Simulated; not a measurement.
ZnTe under load (space group F-43m), r2SCAN with spin-orbit coupling, rigid bands. Condition of this run: hydrostatic pressure 2 GPa (the target of the relaxation). Band gap 1.71 eV, N_c = 1.09e18 cm⁻³ and N_v = 1.53e19 cm⁻³ at 300 K, conductivity masses of 0.125 mₑ (electrons) and 0.453 mₑ (holes). Take k_BT = 0.02585 eV.

### Question
What thermal injection velocity √(2k_BT/πm) limits a ballistic channel?

### Answer
1.52e7 cm/s for electrons and 7.99e6 cm/s for holes, a ratio of √(m_h/m_e) = 1.90, for dilute carriers.

### Question
What built-in voltage has an abrupt junction with N_A = 1e17 and N_D = 1e17 cm⁻³, all dopants ionised?

### Answer
V_bi = E_g/e − (k_BT/e) ln(N_c N_v/(N_A N_D)) = 1.71 − 0.02585 × 7.42 = 1.52 V, for the computed gap.

### Question
Find the intrinsic carrier density and the intrinsic Fermi level.

### Answer
n_i = √(N_c N_v) exp(−E_g/2k_BT) = 4.08e18 × exp(−33.07) = 1.8e4 cm⁻³. The level lies (k_BT/2) ln(N_v/N_c) = 34 meV from mid-gap (positive towards the conduction band). Each 0.1 eV added to the gap lowers n_i by a factor of 6.9.

Rigid bands with the computed gap; masses take one relaxation time for all states.
